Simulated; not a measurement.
BeSe, element substitutions

Take BeSe in the zinc blende structure (space group F-43m, No. 216; a = 5.1288 Å) as the base.

Each row replaces one element on all its sites; cell and atoms are relaxed.

Levels (PAW, earlier PAW set): PBEsol (420 eV, no spin-orbit coupling); PBEsol+SOC (420 eV, noncollinear with spin-orbit coupling).

Pressures by level, all at the geometries relaxed with PBEsol:

```
case      PBEsol  PBEsol+SOC
-------  -------  ----------
base     0.0 GPa     0.0 GPa
Se → Ru  0.0 GPa     0.1 GPa
Be → Zr  0.0 GPa     0.0 GPa
```

Single points use the geometry relaxed with PBEsol. The spin-orbit shifts are approximate. Stability against distortions was not tested. As relaxed here, BeRu and ZrSe are hypothetical phases, not in the database extracts checked. The runs without spin-orbit coupling are not spin-polarised. BeRu and ZrSe have a high density of states at the Fermi level and may be magnetic at this level.
